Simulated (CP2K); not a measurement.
A user runs CP2K on Rb3ScCl6 (Fm-3m, 10 atoms in the cell) and asks whether the run is sound. The aim is a self-consistent single point with DFT PBEsol, GPW, DZVP-MOLOPT-SR-GTH basis, GTH-PBE potentials (GTH_POTENTIALS).

Cell that was meant: a = 7.8815 Å, b = 7.8815 Å, c = 7.8815 Å, α = 60.00°, β = 60.00°, γ = 60.00°.

Part of the input:

```
        SIGMA [eV] 0.02
      &END SMEAR
    &END SCF
    &XC
      &XC_FUNCTIONAL
        &PBE
          PARAMETRIZATION PBESOL
```

Output (repeated stretches shortened):

```
 GLOBAL| Method name                                                        CP2K
   [... lines left out ...]
 RS_GRID|   Bounds   3            -60      59                Points:         120

   [... 4 blocks of this kind left out ...]

 Number of electrons:                                                         80
 Number of occupied orbitals:                                                 40
 Number of molecular orbitals:                                                54

 Number of orbital functions:                                                146
 Number of independent orbital functions:                                    146
 SCF WAVEFUNCTION OPTIMIZATION

  Step     Update method      Time    Convergence         Total energy    Change

 *** WARNING in fm/cp_fm_elpa.F:518 :: Setting real_kernel for ELPA failed ***

     1 NoMix/Diag. 0.20E+00      -     1.85639517      -208.7133650249 -2.09E+02

 *** WARNING in fm/cp_fm_elpa.F:518 :: Setting real_kernel for ELPA failed ***

     2 Broy./Diag. 0.20E+00      -     0.03007555      -204.9723934507  3.74E+00

 *** WARNING in fm/cp_fm_elpa.F:518 :: Setting real_kernel for ELPA failed ***

     3 Broy./Diag. 0.20E+00      -     0.06846929      -207.3641577386 -2.39E+00

   [... lines left out ...]

    11 Broy./Diag. 0.20E+00      -     0.00016026      -208.9473012544  8.24E-04

 *** WARNING in fm/cp_fm_elpa.F:518 :: Setting real_kernel for ELPA failed ***

    12 Broy./Diag. 0.20E+00      -     0.00000746      -208.9471414721  1.60E-04

 *** WARNING in fm/cp_fm_elpa.F:518 :: Setting real_kernel for ELPA failed ***

    13 Broy./Diag. 0.20E+00      -     0.00000435      -208.9471391024  2.37E-06

 *** WARNING in fm/cp_fm_elpa.F:518 :: Setting real_kernel for ELPA failed ***

    14 Broy./Diag. 0.20E+00      -     0.00000048      -208.9471078901  3.12E-05
  *** SCF run converged in    14 steps ***

  Overlap energy of the core charge distribution:               0.00000000000000
  Self energy of the core charge distribution:               -430.83695848670499
  Core Hamiltonian energy:                                     99.13864232005275
  Hartree energy:                                             157.31960501650013
  Exchange-correlation energy:                                -34.56839673995677
  Smearing free energy correction:                             -0.00000000000000
  Fermi energy:                                                 0.14643142787243

  Total energy:                                              -208.94710789010890
  Total energy (extrapolated to sigma->0):                   -208.94710789010890

   [... lines left out ...]
 STRESS|                        x                   y                   z
 STRESS|      x        1.12255675301E+04   7.32665994402E-02   4.92585468418E-02
 STRESS|      y        7.32665994402E-02   1.12254148214E+04   1.36519275729E-01
 STRESS|      z        4.92585468418E-02   1.36519275729E-01   1.12240962089E+04
 STRESS| 1/3 Trace                                             1.12250261868E+04
```

**Question.** Can these results be used? Check the input.

**Answer.** The run is not sound. The fault is a single k-point for a small cell. The zone centre alone samples the bands of a small cell poorly; it suits large supercells. To fix it, use a k-point mesh or a larger supercell. The run converged in 14 iterations without an error; against the sound input the free energy goes up by 168 meV/atom, the pressure goes from -0.95 to 1.12 GPa and the largest force goes from 0.248 to 0.361 eV/Å. The full log also holds: “WARNING in fm/cp_fm_elpa.F:518 :: Setting real_kernel for ELPA failed”.

An input that runs soundly differs in these lines (not the only fix; some lines may just follow from the change or write a value another way):
```diff
+    &KPOINTS
+      SCHEME MONKHORST-PACK 3 3 3
+    &END KPOINTS
```

With that input, the run converged in 15 iterations: free energy E − TS -5687.4169 eV; top of the valence band (on the code's own zero) -0.03 eV; gap on the k-point mesh 4.00 eV; pressure -0.95 GPa; largest force (vector length) 0.248 eV/Å (DFT PBEsol, GPW, DZVP-MOLOPT-SR-GTH basis, GTH-PBE potentials (GTH_POTENTIALS)).

On the sound input: the starting cell comes from a database of computed structures (which also holds hypothetical and non-ambient phases and stackings), without a prior relaxation at this level. Its lattice was rescaled by a random factor within 2.5 % of one. Values carry the incompleteness of an atom-centred basis. The potentials were made for another functional than the one used.
